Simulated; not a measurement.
How the cohesive energy of GePd (model structure, started from the CoSn type, P6/mmm, No. 191, 6 atoms in the cell) moves with the method

No measured value is used here.

| level (code) | value (eV/atom) | cell (Å³/atom) |
|---|---|---|
| LDA | 5.06 | 16.95 |
| PBE | 3.92 | 18.25 |
| PBEsol | 4.53 | 17.39 |
| PBE-D3(BJ) | 4.37 | 17.60 |
| r²SCAN | 4.13 | 17.71 |
| r²SCAN+rVV10 | 4.39 | 17.50 |

Free atoms are spin-polarised, in the lowest state found; at levels without +SOC their spin–orbit coupling is left out.  Each level is taken at its own relaxed cell. Cutoffs differ between the levels. The PBE-D3(BJ) run warned that an interatomic distance lies near a switch of the dispersion term, which can move its cell. The program's density-functional and Hartree–Fock values are scalar-relativistic unless marked +SOC, with PAW data made under PBE.

A model structure was made by putting elements into a prototype or built by hand; it is no filed structure, need not be a known phase, and can be a saddle point held by its symmetry.

The program is a quantum-chemistry and plane-wave code.
